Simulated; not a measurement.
Consider this model of liquid or glassy (it is in mid-quench) IGZO (In15Ga15Zn15O60). The frame is taken from the quench, at a set temperature of 1035 K (mean kinetic temperature of the ramp that ends there 1063 K), run with the CHGNet potential and a short-range wall. O atoms were pushed apart under 1.9 Å during the dynamics, to hinder bonds among them. The volume is set by the preparation, not predicted. It is a model cell: composition and starting density were chosen by hand, and all elements were melted together. The stretch lasted under a few ps.

```
GaInZnO4
1.0
   11.10145     0.00000     0.00000
    0.00000    11.10145     0.00000
    0.00000     0.00000    11.10145
In Ga Zn O
15 15 15 60
Direct
  0.26136   0.38177   0.72385
  0.48892   0.16479   0.23209
  0.80668   0.24006   0.20873
  0.24116   0.85354   0.85483
  0.00276   0.98247   0.17966
  0.53011   0.69399   0.34482
  0.04527   0.21212   0.64317
  0.28019   0.08521   0.04411
  0.20983   0.05081   0.40980
  0.78110   0.29887   0.51479
  0.36493   0.87151   0.55337
  0.01490   0.22581   0.99308
  0.35982   0.41804   0.44412
  0.14442   0.29708   0.27697
  0.67077   0.80460   0.56726
  0.50760   0.29402   0.65239
  0.94796   0.72585   0.90130
  0.35460   0.66643   0.07330
  0.32536   0.37712   0.10528
  0.04031   0.49951   0.47747
  0.51618   0.07054   0.52078
  0.52903   0.54429   0.92516
  0.47321   0.59292   0.67364
  0.60106   0.43483   0.23624
  0.29520   0.85524   0.22593
  0.78355   0.48921   0.99521
  0.80811   0.29180   0.81253
  0.82277   0.57861   0.34570
  0.88573   0.01996   0.49613
  0.70110   0.94833   0.28553
  0.14217   0.51735   0.97194
  0.97152   0.98587   0.85074
  0.99515   0.50062   0.76716
  0.72498   0.54190   0.71914
  0.77658   0.75423   0.10859
  0.51982   0.89600   0.10377
  0.31023   0.12423   0.74403
  0.01920   0.78538   0.42128
  0.20280   0.64861   0.67122
  0.50449   0.02205   0.83780
  0.55403   0.27513   0.94302
  0.74835   0.07485   0.00149
  0.69194   0.81507   0.85842
  0.04645   0.70952   0.17386
  0.96499   0.80104   0.64740
  0.71430   0.35698   0.10528
  0.35440   0.27800   0.57559
  0.89102   0.63918   0.76217
  0.14356   0.09789   0.23540
  0.63332   0.71330   0.73322
  0.04056   0.93702   0.47041
  0.93293   0.15173   0.83338
  0.90044   0.39516   0.92483
  0.67322   0.18535   0.86844
  0.06747   0.40674   0.64199
  0.70037   0.64314   0.44897
  0.17588   0.29426   0.06243
  0.97717   0.63709   0.34195
  0.45742   0.21034   0.78050
  0.89092   0.11009   0.09646
  0.38185   0.98069   0.15909
  0.82684   0.89140   0.61025
  0.32313   0.77441   0.71796
  0.62334   0.80559   0.21192
  0.62625   0.21101   0.56541
  0.33827   0.31615   0.25488
  0.41296   0.48149   0.81374
  0.79114   0.65127   0.97138
  0.85019   0.86938   0.94506
  0.51062   0.94956   0.65547
  0.27599   0.03788   0.59662
  0.49208   0.50294   0.33346
  0.62816   0.07313   0.17405
  0.66124   0.30373   0.32917
  0.17704   0.47168   0.38334
  0.02226   0.64351   0.02095
  0.25263   0.52937   0.10515
  0.74870   0.55985   0.20248
  0.98101   0.30414   0.18700
  0.10629   0.84291   0.25666
  0.33527   0.52827   0.59084
  0.37712   0.71989   0.22445
  0.58542   0.46925   0.61391
  0.32398   0.89906   0.38282
  0.05739   0.83965   0.80807
  0.49014   0.72054   0.53827
  0.22667   0.77316   0.03101
  0.17495   0.53361   0.81161
  0.07217   0.69277   0.56005
  0.84560   0.86670   0.21931
  0.87284   0.14642   0.59563
  0.47796   0.70170   0.96410
  0.17787   0.23273   0.80515
  0.32771   0.00905   0.87803
  0.83753   0.06336   0.33163
  0.85706   0.39008   0.68399
  0.42313   0.21885   0.04553
  0.62823   0.95519   0.43503
  0.50509   0.48217   0.09193
  0.10183   0.20527   0.44346
  0.87858   0.44455   0.45534
  0.65661   0.44647   0.86662
  0.60080   0.93900   0.96469
  0.10029   0.02640   0.00285
  0.42382   0.10156   0.39110
```

These are PBE, scalar-relativistic without spin-orbit coupling (plane waves to 420 eV, PAW) values and carry that method's errors. Sampling: the zone centre alone; Fermi-Dirac width 0.1 eV; no spin polarisation.

Task: What static pressure (without the ions' kinetic part) does the frame have on this sampling and cutoff?

Result: 0.35 GPa

Task: What forces act on the atoms?

Result: 
```
atom     Fx     Fy     Fz
----  -----  -----  -----
In1    0.12   1.33  -0.14
In2   -1.19   1.15   0.75
In3    0.42  -0.76   1.88
In4   -0.97  -1.13   2.18
In5   -0.68   0.48   0.08
In6    0.61  -1.08   0.35
In7    0.76   0.71  -0.24
In8   -2.28   1.23   0.03
In9   -0.46   0.63   0.97
In10  -0.60   0.60  -0.16
In11   0.11  -1.37   2.80
In12   0.53   0.00   0.89
In13  -0.39   0.28  -1.74
In14  -1.48  -0.23   0.20
In15  -1.30  -0.35  -0.53
Ga16   1.65   2.16  -1.09
Ga17  -1.56   0.51  -0.18
Ga18  -0.50  -1.19  -1.44
Ga19   1.23   0.53  -1.46
Ga20   0.52   0.17   0.37
Ga21   2.39  -0.30   0.27
Ga22  -1.03  -0.24   1.12
Ga23   0.12  -0.37  -1.21
Ga24   2.27   0.40  -2.23
Ga25  -3.11   0.86   0.46
Ga26  -1.12  -1.17   1.97
Ga27  -0.36  -1.16   0.46
Ga28  -0.95  -0.20   1.25
Ga29   0.43  -1.42  -1.85
Ga30   1.38   1.00  -0.71
Zn31  -0.10   0.63   1.48
Zn32  -0.13  -0.03   1.33
Zn33  -0.55  -0.20  -0.10
Zn34   0.30  -0.01  -0.44
Zn35  -0.32  -0.32   0.68
Zn36   0.54  -0.37  -0.05
Zn37  -1.07  -0.07  -0.88
Zn38   0.32  -1.07  -1.72
Zn39   0.40  -0.13  -0.46
Zn40   0.83  -0.21  -0.66
Zn41  -0.52   0.59   0.23
Zn42  -1.14  -0.75  -0.38
Zn43  -0.02  -0.01   1.10
Zn44   0.04  -0.89  -0.24
Zn45   0.36  -0.94   0.68
O46   -0.84   0.83  -2.01
O47    0.43   1.02  -0.03
O48    0.57   0.46  -0.47
O49    1.36  -0.06  -0.14
O50    0.01  -1.08   0.23
O51   -0.92   2.48   1.24
O52   -0.12   1.09  -0.43
O53    1.09  -1.01  -0.46
O54    2.77  -0.21   0.14
O55    1.73  -0.14  -1.98
O56    0.51   1.17  -0.58
O57    1.44   0.28  -0.40
O58    0.46   0.00  -0.27
O59    0.15  -0.54   1.49
O60   -1.37   0.05  -1.56
O61   -0.08   0.28  -0.23
O62    0.65   0.87  -0.42
O63   -0.09  -1.43  -1.38
O64   -0.60   0.02   0.38
O65   -1.68  -1.07   0.44
O66    0.62  -0.88   1.93
O67    1.02   0.87  -0.07
O68   -1.21   0.13   0.38
O69    0.21   0.32  -1.25
O70    0.79   1.77  -0.44
O71   -0.42  -0.48  -0.12
O72   -0.90   0.98   1.33
O73    2.13  -1.26  -0.38
O74    0.25  -0.45   0.17
O75   -0.33  -0.92   0.13
O76    0.34  -0.88   0.42
O77    0.37  -0.11  -0.69
O78   -0.82  -0.12   0.03
O79   -0.38   0.74   0.03
O80    1.76  -0.39  -0.42
O81   -1.13   1.07   1.17
O82    1.36  -1.08   1.21
O83   -0.56  -0.85   1.05
O84   -0.97  -0.54  -0.34
O85   -0.66  -0.31  -0.64
O86   -0.43   0.25  -0.84
O87    1.15   0.74  -0.02
O88   -0.72   0.37  -0.77
O89    0.56  -1.77   0.78
O90    0.52  -0.42  -0.30
O91    0.38   1.13   0.01
O92    0.10  -0.76   0.00
O93   -0.54  -0.24  -1.23
O94    1.21   0.68   0.06
O95    0.02   0.30   1.55
O96   -2.75  -1.20   0.69
O97   -0.01   0.77   0.76
O98   -0.16  -0.63   0.95
O99   -1.12  -0.76  -0.98
O100  -0.13   0.11   1.68
O101   0.54   0.94  -1.40
O102   0.65   0.68   0.91
O103   1.08   0.73  -2.41
O104  -0.26   0.21  -0.40
O105  -0.47   0.98   0.25
```
(forces in eV/Å)
